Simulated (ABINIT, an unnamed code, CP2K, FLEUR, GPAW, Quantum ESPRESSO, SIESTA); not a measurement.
Code comparison for Mg5Pt (C2/m, 6 atoms in the cell)

Self-consistent single point.

```
CELL_PARAMETERS angstrom
      5.26490    -1.66597     0.00000
      5.26490     1.66597     0.00000
     -2.57697     0.00000     6.90411
ATOMIC_POSITIONS crystal
  Mg 0.33861 0.33861 0.70292
  Mg 0.66139 0.66139 0.29708
  Mg 0.00000 0.00000 0.50000
  Mg 0.35529 0.35529 0.14472
  Mg 0.64471 0.64471 0.85528
  Pt 0.00000 0.00000 0.00000
```

All programs got the same cell, k-point mesh and kind of occupations (in the unnamed code's words: kpoints.mp_grid.grid = 5 5 3; scf.occupations.method = fermi_dirac; scf.occupations.width = 0.0073 Ry); potentials, basis and cutoffs are each program's usual ones.

| code | model | pressure (GPa) | largest force (eV/Å) | k-points | cutoff |
|---|---|---|---|---|---|
| Quantum ESPRESSO | PBEsol, SSSP 1.1.2 efficiency (PBE) pseudopotentials | -1.71 | 0.112 | 24 | 40 Ry |
| unnamed code | PBEsol, PAW files made with PBE | -1.62 | 0.117 | 24 | 30.9 Ry |
| CP2K | PBEsol, GPW, DZVP-MOLOPT-PBE-GTH basis, GTH-PBE potentials (POTENTIAL_UZH) | 0.03 | 0.201 | 38 | grid 1000 Ry |
| SIESTA | GGA PBEsol, numerical atomic orbitals DZP, PseudoDojo PBEsol standard norm-conserving potentials (rewritten from UPF to PSML) | 0.67 | 0.124 | 38 | grid 400 Ry |
| FLEUR | PBEsol, all-electron FLAPW (FLEUR), scalar-relativistic valence | – | 0.114 | 24 | Kmax 4.3 1/bohr |
| GPAW | PBEsol, GPAW PAW datasets PBEsol (made by gpaw-setup) | -1.51 | 0.108 | 24 | 800 eV |
| ABINIT | PBEsol, norm-conserving pseudopotentials (PseudoDojo nc-sr-04 PBEsol standard) | -1.59 | 0.115 | 24 | 42 Ha |

Size of the force on each atom (eV/Å): Sizes of forces hide their directions.

| code | Mg1 | Mg2 | Mg3 | Mg4 | Mg5 | Pt6 |
|---|---|---|---|---|---|---|
| Quantum ESPRESSO | 0.112 | 0.112 | 0.000 | 0.092 | 0.092 | 0.000 |
| unnamed code | 0.117 | 0.117 | 0.000 | 0.100 | 0.100 | 0.000 |
| CP2K | 0.201 | 0.201 | 0.000 | 0.155 | 0.155 | 0.000 |
| SIESTA | 0.124 | 0.124 | 0.000 | 0.118 | 0.118 | 0.000 |
| FLEUR | 0.114 | 0.114 | 0.000 | 0.092 | 0.092 | 0.000 |
| GPAW | 0.108 | 0.108 | 0.000 | 0.089 | 0.089 | 0.000 |
| ABINIT | 0.115 | 0.115 | 0.000 | 0.099 | 0.099 | 0.000 |

A dash marks a value that a program does not give, or that is left out as unsure.

The spread over the programs that give each value: pressure within 2.38 GPa; largest force within 0.093 eV/Å.

The starting cell comes from a database of computed structures (which also holds hypothetical and non-ambient phases and stackings), without a prior relaxation at this level. On the unnamed code's run: Spin-orbit coupling is off. Spin polarisation is off. Without a gap this mesh is coarse (it stands for a supercell whose shortest vector is 17 Å).

### Question
Why do the programs differ, and what cannot be compared?

### Answer
Differences of this kind can come from the potentials, where these differ, and from what each basis and cutoff leave unconverged. The valence holds different numbers of electrons (Quantum ESPRESSO 26, the unnamed code 68, CP2K 68, SIESTA 68, FLEUR 66, GPAW 66, ABINIT 68). The zero of total energies and Fermi levels follows the potentials and each program's conventions, so they are not compared here. CP2K and SIESTA use small atom-centred bases, whose incompleteness enters pressures, forces and empty levels differently from a plane-wave cutoff. FLEUR treats all electrons, but the usual bases taken here (sphere radii, linearisation, local orbitals, empty states) were not tested for convergence, so the values are no reference for the others. The unnamed code's pressure is given at a fixed set of plane waves, as the other plane-wave codes print theirs. The unnamed code's smearing width was typed in Ry to four decimals, so it matches the others to a few per cent. The programs reduce the same mesh by symmetry to different extents, which changes the work and not the result. In the pressure, CP2K (by 1.64) and SIESTA (by 2.28) lie more than 1 GPa from the median of the plane-wave programs. In the force vectors, CP2K (by 0.265) and SIESTA (by 0.117) lie more than 0.08 eV/Å from the median of the plane-wave programs.

The shared mesh is coarse (it stands for a supercell whose shortest vector is 17 Å), so the values are not converged in it.

Left out of this page: Elk (not drawn, or without a comparable value).

Keys are those of the unnamed code.
